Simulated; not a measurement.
The slab is Si(111) 1x1 surface, 6 top atoms, 3 bilayers, bottom bilayer H-capped and fixed, every top atom capped by H; cell 11.5 x 6.6 Å; two neighbouring H replaced by OH; about 7 Å thick over the host's atoms, 18 atoms held. Method: PBE-D3(BJ) (plane waves to 420 eV, PAW). Sampling: 1x2x1 k points. Some slab states were started with spin and the others were run without it. No spin-orbit coupling. No Hubbard U. A thicker slab, a larger cell or a denser mesh can move such energies by a tenth of an eV or more. All energies are electronic energies at 0 K, without vibrations. Each state was relaxed from one prepared geometry.

One H2 a cell is brought to the surface left by an earlier step (WF6 exchanges a ligand with a surface O-H group and HF forms), after HF has left. Relaxed result near the molecule:

```
atom    x (Å)   y (Å)   z (Å)
-----  ------  ------  ------
H(14)  11.494  13.295  11.026
H(29)   3.859   6.665  11.024
H(44)   7.639  13.303  11.017
H(45)   9.570  10.004  11.018
O(46)   5.816   9.973  11.100
O(48)   1.722  10.091  11.207
H(49)   2.500  10.069  11.797
W(a0)   5.798   9.851  12.940
F(a2)   3.930  10.209  12.941
F(a3)   5.696   9.729  14.801
F(a4)   7.618   9.463  13.020
F(a5)   5.407   8.025  12.852
F(a6)   6.143  11.674  13.119
H(c0)   9.159  12.493  13.022
H(c1)   9.585  11.880  12.931
```

Problem. What is the adsorption energy against the free H2 and the slab before, and how much of it is dispersion?

Solution. -0.08 eV (negative: bound); the D3 term gives -0.07 eV of it. Its closest contacts to the rest of the cell: H(c0)...H(44) 2.64 Å, H(c1)...H(45) 2.68 Å, H(c1)...H(14) 3.05 Å.
